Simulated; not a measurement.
Subject: the energy of the free Hf(0001) sheet (cell A) over Hf (hcp, P6₃/mmc). Reaction: 2 Hf (hcp) → cell A. A negative value means that the right-hand side lies lower. The value is per atom of the right-hand side.

Cell A: a sheet of composition Hf2 laid out as a (0001) plane of Hf (hcp, P6₃/mmc), 2 atoms, hexagonal cell of 3.20 Å (8.9 Å²), symmetry P-3m1, 2.3 Å thick under 16 Å of vacuum, in-plane vectors held at the crystal's; planes from bottom to top: Hf × 2; all atoms within 0.5 Å of the crystal's sites, so no reconstruction; a model cell; spin state with PBE: run without spin, k-point mesh 17×17×1.
```yaml
crystal:
  lattice:
    - [3.20406, 0.00000, 0.00000]
    - [1.60203, 2.77479, 0.00000]
    - [0.00000, 0.00000, 18.53879]
  atoms:
    - { symbol: Hf, position: [0.66667, 0.66667, 0.43864] }
    - { symbol: Hf, position: [0.00000, 0.00000, 0.56136] }
```

Reference: Hf (hcp, P6₃/mmc), 2 atoms in the cell, a perfect crystal on lattice vectors that match the other cells', k-point mesh 17×17×9 on the run's own vectors.

All numbers come from an electronic-structure code, plane waves with PAW, the program's default PAW set, cutoff 420 eV, 500 eV for r2SCAN. The structures are at rest with PBE, within the held lattices; other levels are single points on them. Neutral cells; Fermi-Dirac smearing of at most 0.10 eV in the solids, energies taken to zero width. The lattices are those relaxed with PBE or held as stated, so at other levels the solids can be strained, which adds to the spread. A dispersion term (D3(BJ), or D4 for r2SCAN) was computed beside these levels and is taken off wherever the name lacks it. No zero-point or thermal terms. Spin-orbit coupling is left out. Cell A has symmetry P-3m1 and got no random move, so less symmetric positions, which may lie lower, weren't tried.

### Question
What is the computed value (r2SCAN)?

### Answer
1024 meV/atom, for 2 Hf (hcp) → cell A.

### Question
List the value at the remaining levels and say how far they part.

### Answer
```
Functional  value (meV/atom)  less r2SCAN
----------  ----------------  -----------
PBE                      909         -115
```

The levels span 115 meV/atom, from PBE (909) to r2SCAN (1024).
